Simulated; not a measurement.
The parent structure is FeGe (space group P6/mmm, No. 191; a = 4.991 Å, c = 4.116 Å; ferromagnetic; a cell from a computed database, its experimental status unchecked). Axes: x lies along a and z along c of the hexagonal cell.

Level of theory: r2SCAN, no SOC, earlier PAW set.

Before the change:

| Quantity | Result |
|---|---|
| Largest site moment | 2.40 μB |

It is then changed as follows: a pure shear with ε_yz = ε_zy = 0.0190, atoms relaxed at fixed cell.

Q: How does this affect the energy relative to the base?

A: The energy increases by 3.3 meV/atom.

Q: What does the calculation give for the largest site moment after the change?

A: The largest site moment remains 2.40 μB.

The magnetic state is the one reached from the starting moments; the real material's order can differ, and small cells can't hold many antiferromagnetic ones. Without a gap, meshes like the base's 11×11×11 leave anisotropic stresses uncertain by several tenths of a GPa, and small strain energies with them. The cells carry an imposed strain or load. No phonon test of stability was made.
